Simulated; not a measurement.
Structures of equal composition on the (0001) surface of hcp Co, ferromagnetic: a layer of Ni in place of the second plane; a layer of Ni in place of the third plane. The slabs share one bottom face, and each structure is named by its start. These are constructed structures in small cells; real faces may alloy, dewet or reconstruct in larger ones, and not all known structures of the face are among them. Slabs of about 10 Å, Fermi-Dirac smearing of 0.1 eV. Bottom of the slabs: a bare face, its two planes held. Relaxed from the named starts with such symmetry as they have, on meshes of like density; energies extrapolated to zero smearing; spin only where a row says so; no spin-orbit coupling, no U. Brackets mark spin-polarised runs, whose order is one that fits the cell. Where a second, spin-polarised start was run, the lower counts.

The numbers are results of PBE (plane waves to 420 eV, PAW), not measurements.

Question: Order them by energy per 1x1 cell (lowest first) at the level PBE.

Answer: a layer of Ni in place of the third plane (0.000 eV [spin, 9.1 μB a cell]), a layer of Ni in place of the second plane (0.064 eV [spin, 9.1 μB a cell])
